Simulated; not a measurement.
A bare Ir wire along [110], 35 atoms a period, relaxed period 2.696 Å, atoms relaxed at each strain.

| strain | energy (meV a period) | axial force (nN) |
|---|---|---|
| -0.015 | +214.3 | -17.43 |
| +0.015 | +190.3 | +14.61 |

Calculation: PBE (plane waves to 420 eV, PAW). Mesh 1×1×22. No spin polarisation, so a magnetic state wasn't tested. One-dimensional cell, images about 11 Å apart. An idealised model, cut from the bulk lattice. Symmetry and one short period hold its shape; lower forms weren't sought. Values not marked SOC lack spin–orbit coupling. Buckling under compression is shut out by symmetry and the short period. Energies are free energies at a Fermi–Dirac width of 0.05 eV, from the unstrained cell.

Largest distance between nuclei across the axis 14.0 Å.

Work out the axial stiffness dF/dε in two ways, and what it means for a modulus.

From the forces: (+14.61 − (-17.43))/0.030 = 1068 nN. From the energies: (E₊ + E₋)/(ε² c) = 0.4046 eV/(0.015² × 2.696 Å) = 667.0 eV/Å = 1069 nN. The two agree to within 1 %. A modulus needs an area, which is a convention at this size: a disc as wide as the nuclei (14.0 Å) gives 694 GPa, one 2.5 Å wider 499 GPa.
